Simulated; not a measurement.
InAs: biaxial strain −2.87 %, plane normal [111], relaxed out of plane

Take InAs in the zinc blende structure (space group F-43m, No. 216; a = 6.187 Å) as the base. Axes: x, y, z lie along the cube axes.

One thing is altered: biaxial strain −2.87 %, plane normal [111], relaxed out of plane (Cartesian); in-plane vectors clamped, the third vector and the atoms free.

The values are results of PBE (PAW, without spin-orbit coupling), not measurements. Settings: 9×9×9 k-points, 0.05 eV Fermi–Dirac smearing.

```json
[
 {"quantity": "volume per atom", "base": "29.60 Å³", "changed": "28.40 Å³", "shift": "-1.20 Å³"},
 {"quantity": "shortest interatomic distance", "base": "2.679 Å", "changed": "2.635 Å", "shift": "-0.044 Å"},
 {"quantity": "energy relative to the base (free energy F)", "base": "0 meV/atom", "changed": "+17 meV/atom", "shift": "+17 meV/atom"},
 {"quantity": "pressure (mean of the normal stresses, compression positive)", "base": "0.0 GPa", "changed": "2.2 GPa", "shift": "+2.2 GPa"},
 {"quantity": "band gap", "base": "zero", "changed": "zero", "shift": "–"},
 {"quantity": "out-of-plane strain (rough)", "base": "–", "changed": "+1.69 %", "shift": "–"},
 {"quantity": "mean in-plane stress (compression positive) (rough)", "base": "–", "changed": "+3.3 GPa", "shift": "–"}
]
```

Final structure (turned so that z lies along the plane normal):

```xyz
2
Lattice="4.2491 0.0000 0.0000 2.1245 3.6798 0.0000 2.1245 -1.2266 3.6324" Properties=species:S:1:pos:R:3 pbc="T T T"
As     4.2491     0.0000     2.6971
In     0.0000     0.0000     0.0272
```

A case with no gap was solved on a k-mesh chosen for an insulator, which is coarse for it. Without a gap, meshes like the base's 9×9×9 leave anisotropic stresses uncertain by several tenths of a GPa, and small strain energies with them. Stability against distortions was not tested. The final runs are not spin-polarised. A zero or small gap of InAs can be the functional's error rather than a property of the material.
